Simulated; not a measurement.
Cell and atoms of liquid or glassy (it is in mid-quench) silicon oxynitride (Si$_{27}$O$_{24}$N$_{20}$): The frame is taken from the quench, at a set temperature of 2392 K (mean kinetic temperature of the ramp that ends there 2381 K), run with the CHGNet potential and a short-range wall. O and N atoms were pushed apart under 1.9 Å during the dynamics, to hinder bonds among them. The volume is set by the preparation, not predicted. It is a model cell: composition and starting density were chosen by hand, and all elements were melted together. The stretch lasted under a few ps.

```xyz
71
Lattice="9.5510 0.0000 0.0000 0.0000 9.5510 0.0000 0.0000 0.0000 9.5510" Properties=species:S:1:pos:R:3 pbc="T T T"
Si     7.3221     3.3006     0.1331
Si     7.1908     9.3608     5.0277
Si     2.1562     1.6232     9.4609
Si     4.5371     4.7945     3.2913
Si     7.7518     0.5369     8.1356
Si     5.0198     0.5190     7.0416
Si     0.8539     0.8267     2.2864
Si     3.3643     8.5973     9.4172
Si     0.1459     3.2374     2.0243
Si     2.5296     2.7407     4.4191
Si     1.7046     3.9341     7.3498
Si     0.2508     4.6297     5.2121
Si     2.6179     8.1189     2.6620
Si     7.8601     8.6466     1.8147
Si     7.5065     6.0906     3.7845
Si     9.2386     7.6569     6.0544
Si     3.6020     6.0620     7.6540
Si     0.1608     8.4375     8.8554
Si     5.5803     3.8156     6.9794
Si     7.4213     1.8044     2.3465
Si     8.2053     4.9726     7.4880
Si     4.9806     0.3156     1.9266
Si     4.0641     0.0082     4.7382
Si     2.4386     6.7892     4.9754
Si     3.0161     5.7728     0.6165
Si     4.5519     3.1066     1.0466
Si     9.0261     5.8358     0.7369
O      3.6651     5.9194     4.2680
O      8.1124     2.1391     8.7654
O      1.7312     2.3281     8.0236
O      8.2053     4.9435     4.5475
O      8.0780     6.6732     7.0933
O      6.2463     8.7027     1.7914
O      5.6692     3.7856     9.2969
O      7.0498     4.1322     7.0253
O      0.5790     4.8012     1.7497
O      0.4713     6.8922     9.4305
O      3.6845     9.3299     7.7280
O      2.9034     7.1865     6.4878
O      2.3019     6.7797     1.8906
O      1.0259     8.6526     2.7050
O      6.2429     5.3681     3.1493
O      2.8078     1.2489     5.2212
O      4.4989     0.6448     3.3862
O      0.2454     8.6474     7.2579
O      5.0312     5.2787     7.4362
O      7.8518     0.6141     6.5171
O      6.1938     0.3944     8.1127
O      7.0936     1.3827     4.1152
O      1.5475     9.3125     9.5358
O      3.8424     3.1455     3.4145
N      3.8527     4.6399     1.6230
N      3.5935     1.9866     0.5841
N      8.1965     7.7862     4.6036
N      5.4733     9.2148     5.5823
N      8.3039     6.8766     1.9344
N      0.0129     4.0004     6.7254
N      5.8246     1.8624     1.4091
N      0.9914     2.2697     3.4596
N      2.0711     3.8314     5.6042
N      3.5769     8.8394     1.4807
N      8.3731     9.1177     0.0253
N      7.9275     3.3707     1.7808
N      8.5562     0.5569     2.3766
N      3.7317     6.9141     9.2070
N      8.2807     4.8355     9.2374
N      2.4904     5.0342     8.6669
N      0.7167     6.4404     5.2744
N      2.9146     8.3001     4.4082
N      4.9213     2.1850     6.9333
N      0.8475     2.1648     0.9453
```

Calculation: PBE, scalar-relativistic without spin-orbit coupling (plane waves to 420 eV, PAW). Sampling: the zone centre alone; Fermi-Dirac width 0.1 eV; no spin polarisation.

What static pressure (without the ions' kinetic part) does the frame have on this sampling and cutoff?

-3.93 GPa

Predict the force on each atom.


```
atom     Fx     Fy     Fz
----  -----  -----  -----
Si1    0.26   1.07  -1.52
Si2   -0.27   3.81   0.91
Si3   -3.01   2.69  -0.81
Si4   -2.55   0.79  -1.16
Si5    0.21   2.52   3.03
Si6    0.22   1.38   1.32
Si7   -3.81   0.02   1.38
Si8   -0.59  -0.80  -4.41
Si9    1.56   1.35  -0.15
Si10  -0.44  -3.72   0.08
Si11  -0.93  -3.56   1.64
Si12   1.25   2.26   0.24
Si13  -1.68   1.01   0.88
Si14   2.02  -1.89  -3.15
Si15   2.79   5.11  -3.67
Si16  -2.37  -4.39   0.34
Si17  -1.67   1.95   1.35
Si18   0.90  -1.61   2.82
Si19  -5.94  -6.25   2.19
Si20  -2.99  -0.15   3.19
Si21   5.62   3.93   2.26
Si22   0.98   0.53  -2.22
Si23  -4.28   0.85   0.75
Si24   0.06  -0.08   1.72
Si25  -1.26  -0.72   3.06
Si26   3.57   2.34  -1.45
Si27   2.17   1.63   3.01
O28    1.50  -2.71  -1.34
O29   -1.57  -0.62  -0.21
O30    0.62   0.95  -0.42
O31    3.24  -2.99   1.57
O32    1.91  -1.33  -0.85
O33   -1.72   1.08   0.94
O34    1.69  -1.24   1.64
O35    0.14  -2.05  -2.54
O36   -0.93   0.79  -0.76
O37   -0.43   0.69  -0.77
O38   -0.21  -0.64   3.34
O39    2.19  -3.67   3.74
O40    0.71  -3.59  -1.50
O41    0.88   4.16  -1.15
O42   -5.01  -1.01   0.63
O43    2.11  -0.45  -1.34
O44    0.57   0.68  -0.90
O45    0.86  -0.32  -1.78
O46   -1.98   1.13  -2.00
O47    1.33  -1.83  -3.17
O48   -1.88  -1.78   2.65
O49   -0.25  -1.43  -0.50
O50    2.43   0.34  -1.78
O51    1.01   1.85   2.35
N52    1.84   0.66   0.36
N53   -3.73  -4.06  -1.75
N54   -3.07   2.65   0.82
N55    0.35  -0.45   0.68
N56   -1.63   0.52   2.20
N57   -1.89   2.44   3.28
N58    1.94  -1.78   2.62
N59    0.33   1.17  -0.28
N60   -0.24   2.38  -0.36
N61    3.14   2.83   0.76
N62   -0.46  -0.43  -2.81
N63    0.95  -2.15   1.83
N64    1.96  -0.88  -0.65
N65    1.48   4.11  -2.23
N66   -1.90  -1.95  -2.43
N67   -1.12  -2.29  -4.53
N68    2.29  -0.96  -0.62
N69    0.48   0.46  -3.56
N70    0.93   5.52  -0.71
N71    1.32  -3.87  -0.06
```
(forces in eV/Å)
